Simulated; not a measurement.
Unnamed-code run on a (101) slab of NiAl (cut from a parent of space group no. 221; 6 atoms in the cell): self-consistent single point.

Method of the run: PBE, PAW files (plane waves; the unnamed code).

The change in words: vacuum of 4 angstrom (first run: 12 Å). Reference geometry:
```
CELL_PARAMETERS angstrom
      2.89000     0.00000     0.00000
      0.00000     4.08708     0.00000
      0.00000     0.00000    16.08710
ATOMIC_POSITIONS crystal
  Al 0.50421 0.43363 0.37235
  Al 0.47872 0.93310 0.50025
  Al 0.50658 0.43954 0.62847
  Ni 0.00666 0.92429 0.37331
  Ni 0.99346 0.43957 0.49735
  Ni 0.01038 0.92077 0.62828
```

Reference input (self-consistent single point, DFT, PBE, plane waves, PAW files): basis.ecutwfc = 420 eV; kpoints.mp_grid.grid = 15 11 1; hamiltonian.xc = pbe; hamiltonian.pseudopotentials = {kind: paw} (the program's default PAW files); scf.occupations.method = fermi_dirac; scf.occupations.width = 0.1 eV. This run's input differs from it in these lines:

Unnamed-code input:
```diff
@@ -4,10 +4,10 @@
     - [0.000000, 4.087077, 0.000000]
-    - [0.000000, 0.000000, 16.087100]
+    - [0.000000, 0.000000, 8.120164]
   atoms:
-    - { symbol: Al, position: [0.504209, 0.433632, 0.372350] }
-    - { symbol: Al, position: [0.478718, 0.933098, 0.500250] }
-    - { symbol: Al, position: [0.506580, 0.439538, 0.628466] }
-    - { symbol: Ni, position: [0.006656, 0.924294, 0.373310] }
-    - { symbol: Ni, position: [-0.006542, 0.439575, 0.497350] }
-    - { symbol: Ni, position: [0.010379, 0.920772, 0.628280] }
+    - { symbol: Al, position: [0.504209, 0.433632, 0.246300] }
+    - { symbol: Al, position: [0.478718, 0.933098, 0.499687] }
+    - { symbol: Al, position: [0.506580, 0.439538, 0.753700] }
+    - { symbol: Ni, position: [0.006656, 0.924294, 0.248202] }
+    - { symbol: Ni, position: [0.993458, 0.439575, 0.493942] }
+    - { symbol: Ni, position: [0.010379, 0.920772, 0.753331] }
 basis:
```

Output (repeated stretches shortened):

```
SCF iter   1: F=—  HF=-19136.762868 eV  |F-HF|=—  |Δ(HF+E_count)|=         —  Δρ=1.33e-1  dr2=2.06e1  ethr=3.10e-3  ⟨swp⟩=7.2  Hψ=13709  notcnv=0
all-band conjugate gradients solve this SCF's bands
preconditioner: auto → LDOS
SCF iter   2: F=—  HF=-19140.156280 eV  |F-HF|=—  |Δ(HF+E_count)|=    3.39e0  Δρ=3.29e-1  dr2=6.93e1  ethr=3.10e-3  ⟨swp⟩=4.0  Hψ=8811  notcnv=0  defer=20  recentre
   [... lines left out ...]
SCF iter   8: F=—  HF=-19133.568395 eV  |F-HF|=—  |Δ(HF+E_count)|=   3.74e-5  Δρ=1.04e-4  dr2=1.20e-5  ethr=3.93e-7  ⟨swp⟩=2.0  Hψ=4398  notcnv=0  defer=9
SCF iter   9: F=—  HF=-19133.568345 eV  |F-HF|=—  |Δ(HF+E_count)|=   4.95e-5  Δρ=1.16e-4  dr2=8.99e-6  ethr=1.90e-8  ⟨swp⟩=2.0  Hψ=4754  notcnv=0  defer=9
SCF iter  10: F=—  HF=-19133.568345 eV  |F-HF|=—  |Δ(HF+E_count)|=   1.31e-7  Δρ=3.40e-5  dr2=7.57e-7  ethr=1.43e-8  ⟨swp⟩=2.2  Hψ=3977  notcnv=0  defer=9
SCF iter  11: F=-19133.568345 eV  HF=-19133.568345 eV  |F-HF|=3.15e-8  |Δ(HF+E_count)|=   5.00e-8  Δρ=8.33e-6  dr2=4.83e-8  ethr=1.59e-10  ⟨swp⟩=4.8  Hψ=14045  notcnv=0
SCF 1 converged in 11 iterations: F = -19133.568345 eV  dr2 = 4.83e-8
Free energy (F): -19133.568345 eV
Internal energy: -19133.458295 eV  (E = F + TS)
E sigma→0 (E₀):  -19133.513320 eV
Entropy (-TS):   -0.110050 eV (-18.342 meV/atom)
Fermi energy:    9.231413 eV
--- Forces (eV/Å), atoms counted from 1 ---
  atom   1  Al    -0.04693027    -0.21735071    -0.56434476
  atom   2  Al     0.36602067     0.16908455     0.05834420
  atom   3  Al    -0.02758023    -0.45961943     0.31284114
  atom   4  Ni    -0.14225518     0.27049760     0.23674370
  atom   5  Ni     0.01073436    -0.23905121     0.27412970
  atom   6  Ni    -0.15998336     0.47644760    -0.31775765
--- Stress (GPa, compression-positive) ---
       -6.462785       0.015580      -0.008271
        0.015580      -4.020419      -0.103971
       -0.008271      -0.103971      -6.722741
  P = ⅓ Tr σ = -5.7353 GPa (-57.353 kbar)
  The stress holds the Pulay correction. Without it, at fixed plane waves, as pw.x and ABINIT print it: P = -5.7773 GPa
```

The run converged in 11 iterations. Against the reference run the free energy goes down by 61.8 meV/atom and the largest force goes from 0.839 to 0.607 eV/Å.

The starting cell has typed, rounded lattice constants, without a prior relaxation at this level. The slab is cut from that crystal, and its faces are unrelaxed. Its atoms were displaced at random. Spin polarisation is off.
